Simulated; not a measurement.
## InAgTe2: response to strain

Take InAgTe₂ in the chalcopyrite structure (space group I-42d, No. 122; a = 6.3535 Å, c = 12.6374 Å) as the base. Axes: x, y, z lie along a, b, c of the conventional cell.

The base is relaxed at the level below. Strains are applied to its cell with a and b held fixed, and any free atomic positions relax.

Method: plane-wave PAW DFT at the LDA level (unnamed code 420 eV), no spin-orbit coupling.

Candidates:
(a) uniaxial strain ε_zz = +3.00 %
(b) uniaxial strain ε_zz = +1.50 %
(c) uniaxial strain ε_zz = +2.25 %
(d) uniaxial strain ε_zz = +0.75 %

Notes on the quantities. energy relative to the base: free energy F.

### Question
Estimate the energy of each relative to the base, in meV/atom, and list them highest first.

### Answer
(a) uniaxial strain ε_zz = +3.00 % (+5.4 meV/atom), (c) uniaxial strain ε_zz = +2.25 % (+3.1 meV/atom), (b) uniaxial strain ε_zz = +1.50 % (+1.4 meV/atom), (d) uniaxial strain ε_zz = +0.75 % (+0.3 meV/atom)

The mesh was chosen for an insulator and is coarse for the gapless case. Whether these cells are dynamically stable was not tested. All final runs are without spin polarisation.
